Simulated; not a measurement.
**Fe_Al in spinel MgAl2O4**

All values below come from PBE, PAW (plane waves to 420 eV). A 1×1×1 supercell of 56 sites was used; the energies come from a 2×2×2 Γ-centred sampling of its zone. Site at the start: the Al site. Charged cells carry a point-charge image correction with potential alignment at far atoms. Dielectric constants: PBE linear response of the host. These values are not converged in cell size to better than tenths of an eV.  Spin–orbit coupling is left out, and no Hubbard U is applied to the open shells. Each state is the lowest found from its start.

| charge | moment (μB) | point group | largest move off a lattice site (Å) | image correction with alignment (eV) | above the lowest spin state (eV) |
|---|---|---|---|---|---|
| +1 | 2.0 | near D3d | 0.03 | 0.43 | 0.00 |
| +1† | not spin-polarised | – | 0.02 | 0.42 | 0.93 |
| 0 | 1.0 | D3d | 0.04 | 0.00 | 0.00 |
| 0 | 5.0 | D3d | 0.10 | 0.00 | 0.13 |
| −1 | 4.0 | near D3d | 0.21 | 0.07 | 0.00 |
| −1 | not spin-polarised | D3d | 0.11 | 0.11 | 0.25 |

† A state higher in energy, whose run isn't settled.

Point groups are those of the whole cell at tolerances of 0.03 and 0.1 Å ("near" where only the looser one holds); none is given for unsettled states.

Starting moments that weren't kept: charge +1 began with 4 μB and ended with 2.0.

The neutral defect is Fe³⁺, which is high spin (5 μB) in real aluminium oxides. That PBE without a U puts the low-spin state (1 μB) lowest here is a miss of this level, and both transition levels below rest on that low-spin state.

Transition levels above the valence-band maximum: ε(+1/0) = 1.71 eV; ε(0/−1) = 3.43 eV. On the lower envelope of the bound states, inside the gap: (+1/0) at 1.71 eV; (0/−1) at 3.43 eV.

Flagged in the runs: a doubtful potential alignment, a host whose relaxation on this sampling wasn't shown to rest.

All states together cost roughly 100 core-minutes.
